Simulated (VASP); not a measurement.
**TiC: energy against volume**

TiC (rock salt, Fm-3m, 9.692 Å³/atom and stress up to 0.08 GPa in the relaxed cell, cube axes along x, y and z) under an equal strain ε along all three axes. LDA in VASP (plane waves, PAW), 600 eV, 18×18×18 Γ-centred mesh, Methfessel-Paxton smearing 0.10 eV; ions are relaxed, or left where forces stay under 0.02 eV/Å, within the symmetry of each cell.

Here V stands for volume and E for E less E0.

| volume (Å³/atom) | E less E0 (meV/atom) | pressure (GPa) |
|---|---|---|
| 8.846 | ? | ? |
| 9.122 | 32.89 | 19.07 |
| 9.262 | 18.32 | 13.82 |
| 9.404 | 8.11 | 8.89 |
| 9.547 | 2.06 | 4.26 |
| 9.692 | 0.00 | -0.08 |
| 9.838 | 1.75 | -4.14 |
| 9.986 | 7.15 | -7.95 |
| 10.135 | 16.03 | -11.51 |
| 10.285 | 28.23 | -14.85 |

Question: Using the third-order Birch-Murnaghan form, a cubic in V^(-2/3), estimate the missing E at V = 8.846 from the other rows, showing the fit.

Answer: With u = V^(-2/3) - 0.220, the rows have u = 0.009055, 0.006741, 0.004453, 0.002206, -0.000016, -0.002198, -0.004355, -0.006474, -0.008555. Least squares gives E = -0.008 + 69.47·u + 393627·u² - 21174·u³. Residuals (row less fit): 0.010, -0.021, 0.005, -0.001, 0.009, 0.009, -0.007, -0.016, 0.010; standard error 0.015 (degrees of freedom: 5). Its minimum lies at u = -0.000088, so V0 = (0.219912)^(-3/2) = 9.697. There d²E/du² = 787300 and d³E/du³ = -127000, so B0 = (4/9) × 9.697^(-7/3) × 787300 × 0.160218 = 280 GPa (the last factor turns the table's units into GPa). At the withheld row, u = 0.013795, so E = -0.008 + 69.47 × 0.013795 + 393627 × 0.013795² - 21174 × 0.013795³ = 75.803 meV/atom. The calculation gives 75.86 meV/atom, 0.057 meV/atom above the prediction (0.1 % of the range of E in the table). The row lies outside the fitted rows, so this is an extrapolation. From the scatter of the fitted rows alone, a prediction at this place has a standard error of 0.072 meV/atom, so the miss is 0.8 times that.

In a metal these values are sensitive to mesh and smearing; energies are taken to zero smearing, stresses follow the free energy. The runs aren't spin-polarised. Other structures, which can take over under pressure, weren't tried. The same form fitted to the pressure column gives B0' = 4.0. Rows are the converged runs of the series near zero and its far end; series whose fitted rows scatter by over a few per cent of the range, as at a crossing or softening among them, aren't shown in this form.
